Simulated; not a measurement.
For rock-salt BeS (model structure), PBE (PAW) gives:

```
Property                                Result
------------------------------  --------------
equilibrium lattice constant a         4.629 Å
enthalpy of formation           -0.508 eV/atom
```

### Question
What does r²SCAN (PAW) give for the same quantities?

### Answer

- lattice constant a: 4.634 Å (goes up by 0.1 %)
- formation enthalpy: -0.603 eV/atom (moves by -0.095 eV/atom)

Changes are worked out from the printed values.

Unless a cell is named, each level is at its own relaxed cell (PBE 12.40, r²SCAN 12.44 Å³/atom).

The program's density-functional and Hartree–Fock values are scalar-relativistic unless marked +SOC, with PAW data made under PBE.

A model structure was made by putting elements into a prototype or built by hand; it is no filed structure, need not be a known phase, and can be a saddle point held by its symmetry.
